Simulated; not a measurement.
## SrCoO3: element substitutions

Consider SrCoO₃ in the cubic perovskite structure (space group Pm-3m, No. 221; ferromagnetic).

```
SrCoO3
1.0
    3.76939     0.00000     0.00000
    0.00000     3.76939     0.00000
    0.00000     0.00000     3.76939
Sr Co O
1 1 3
Direct
  0.50000   0.50000   0.50000
  0.00000   0.00000   0.00000
  0.00000   0.00000   0.50000
  0.50000   0.00000   0.00000
  0.00000   0.50000   0.00000
```

Each row replaces one element on all its sites; cell and atoms are relaxed.

All numbers come from PBEsol, without spin-orbit coupling.

```
case     shortest interatomic distance     density
-------  -----------------------------  ----------
base                           1.885 Å  6.03 g/cm³
O → Te                         2.557 Å  6.57 g/cm³
Co → As                        1.961 Å  5.80 g/cm³
Co → Ni                        1.891 Å  5.96 g/cm³
```

Whether these cells are dynamically stable was not tested. As relaxed here, SrCoTe3 and SrNiO3 are hypothetical phases, not in the database extracts checked. For SrAsO3 in this form, whether it has been made was not checked. Seeded moments were not kept for O → Te. No Hubbard U is applied and the magnetic state is the run's own (SrCoO3 ferromagnetic; SrNiO3 ferromagnetic); other magnetic orders, which need larger cells, were not tried and can change the gap. Spin-polarised in the final run: SrCoTe3, base and SrNiO3; the other runs are not. An odd electron count without spin: SrAsO3. Many cubic perovskites are stable only at high temperature; tilts and polar distortions were not tested.
